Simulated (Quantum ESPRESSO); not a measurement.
A working Quantum ESPRESSO input for CoAgO2 (P1, 8 atoms in the cell) (DFT, PBEsol, plane waves, PSlibrary PAW (PBE) pseudopotentials):

```fortran
&CONTROL
   calculation = 'scf'
   prefix = 'CoAgO2'
   outdir = './tmp'
   pseudo_dir = './'
   tprnfor = .true.
   tstress = .true.
/
&SYSTEM
   ibrav = 0
   nat = 8
   ntyp = 3
   ecutwfc = 55
   ecutrho = 330
   occupations = 'smearing'
   smearing = 'gaussian'
   degauss = 0.00147
   input_dft = 'pbesol'
/
&ELECTRONS
   conv_thr = 1.0d-10
   mixing_beta = 0.3
/
ATOMIC_SPECIES
Co    58.9332  Co.pbe-n-kjpaw_psl.1.0.0.UPF
Ag   107.8682  Ag.pbe-n-kjpaw_psl.1.0.0.UPF
O     15.9990  O.pbe-n-kjpaw_psl.0.1.UPF
CELL_PARAMETERS {angstrom}
   2.86152000     0.00000000     0.00000000
  -1.43076000     2.47814900     0.00000000
   0.00000000     0.00000000    12.28569000
ATOMIC_POSITIONS {crystal}
Co    0.02729300    0.02477100   -0.00179500
Co   -0.00085100    0.00526000    0.50072400
Ag    0.70353600    0.36264000    0.75111900
Ag    0.31382000    0.65872100    0.25131500
O     0.64002400    0.31579500    0.57576600
O     0.32553600    0.64032500    0.42426200
O     0.34162100    0.67395400    0.07748300
O     0.64902200    0.31853400    0.92112600
K_POINTS {automatic}
6 6 2  0 0 0
```

The run converged in 19 iterations: free energy E − TS -16115.0873 eV; top of the valence band (on the code's own zero) 10.64 eV; gap on the k-point mesh 0.21 eV; pressure -2.19 GPa; largest force (vector length) 2.254 eV/Å. Each of these slips is then made, one at a time:

(1)
```diff
-O     15.9990  O.pbe-n-kjpaw_psl.0.1.UPF
+O     15.9990  O.pbe-n-kjpaw_psl.0.1
```

(2)
```diff
-   pseudo_dir = './'
+   pseudo_dir = './pseudo/'
```

(3) at the end of `&SYSTEM`
```diff
-/
```

Predict the outcome of each change.


(1) A potential or basis that cannot be found. The program stopped before any SCF iteration.
```
Error in routine readpp (1):
file ./O.pbe-n-kjpaw_psl.0.1 not found
```

(2) A wrong folder for the potentials. The program stopped before any SCF iteration.
```
Error in routine readpp (1):
file ./pseudo/Co.pbe-n-kjpaw_psl.1.0.0.UPF not found
```

(3) A namelist without its closing slash. The program stopped before any SCF iteration.
```
Error in routine  read_namelists (1):
bad line in namelist &system: "&ELECTRONS" (error could be in the previous line)
```

The starting cell comes from a database of computed structures (which also holds hypothetical and non-ambient phases and stackings), without a prior relaxation at this level. Its atoms were displaced at random from the sites of space group no. 194. Spin polarisation is off, so a magnetic state, if there is one, cannot be reached. In the base run, forces exceed 1 eV/Å.

Left out of this page: 3 runs of the series outside the window shown, repeating another row's setting, or not comparable.
